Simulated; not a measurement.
F on the 1x1 (111) surface of fcc Ni, ferromagnetic, one in a 1x1 cell, energies for each (5.4 Å²). Energies are against ½ F2(g), without zero-point or thermal terms; each row is named by its start.

Computed with PBE (plane waves to 420 eV, PAW).

Set-up: 5 atoms, 6.0 Å thick at the start under the adsorbate (thin: gaps and levels are the slab's own); mesh 14x14x1; 0.1 eV smearing; dipole correction on; 2 atoms held, the rest relaxed; each run with such symmetry as its start has; spin-polarised, no spin-orbit, no U, no dispersion correction.

A negative adsorption energy means that the adsorbate is more stable on the surface than in its reference. Heights count from the host atoms within 0.3 Å of the top one.

| starting site | E_ads (eV) | height (Å) | nearest host atom (Å) | bonded to | Δ work function (eV) | lateral drift (Å) | moment (μB) |
|---|---|---|---|---|---|---|---|
| top Ni | (withheld) | 1.74 | Ni 1.74 | Ni | 4.23 | 0.0 | 3.3 |
| hollow Ni-Ni-Ni over Ni at depth 2.0 Å | -1.95 | (withheld) | Ni 1.99 | 3 Ni | 2.67 | 0.0 | 3.3 |
| hollow Ni-Ni-Ni over Ni at depth 4.0 Å | -2.08 | 1.36 | Ni 1.98 | 3 Ni | (withheld) | 0.0 | 3.3 |
| bridge Ni-Ni (span 2.5 Å) | -2.08 | 1.36 | Ni 1.98 | 3 Ni | 2.63 | 0.7 | 3.3 |

**Question.** Fill in the missing entries.

**Answer.** 
- top Ni, E_ads (eV): -1.59
- hollow Ni-Ni-Ni over Ni at depth 2.0 Å, height (Å): 1.37
- hollow Ni-Ni-Ni over Ni at depth 4.0 Å, Δ work function (eV): 2.64
